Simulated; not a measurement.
SnSe (model structure, started from the GeS type, Pnma, No. 62, 8 atoms in the cell), treated with PBEsol (PAW).

Run with plane-wave cutoff 500 eV, 4×10×8 k mesh (along the axes of the cell as run), Fermi–Dirac smearing 0.05 eV, scalar-relativistic PAW data made under PBE.

Cell (relaxed at this level):

```yaml
crystal:
  lattice:
    - [11.43395, 0.00000, 0.00000]
    - [0.00000, 4.15140, 0.00000]
    - [0.00000, 0.00000, 4.36455]
  atoms:
    - { symbol: Sn, position: [0.11794, 0.25000, 0.09526] }
    - { symbol: Sn, position: [0.38206, 0.75000, 0.59526] }
    - { symbol: Sn, position: [0.88206, 0.75000, 0.90474] }
    - { symbol: Sn, position: [0.61794, 0.25000, 0.40474] }
    - { symbol: Se, position: [0.85722, 0.25000, 0.47731] }
    - { symbol: Se, position: [0.64278, 0.75000, 0.97731] }
    - { symbol: Se, position: [0.14278, 0.75000, 0.52269] }
    - { symbol: Se, position: [0.35722, 0.25000, 0.02269] }
```

Q: Give the computed band gap.

A: 
- band gap: 0.48 eV (on the SCF k mesh)

Spin–orbit coupling is not included.

The computed numbers hold no vibrational or temperature effects.

The result took roughly 18 core-minutes.

A model structure was made by putting elements into a prototype or built by hand; here it ended with the formula and space group of a phase in our tables.

The program is a code for electronic structure.
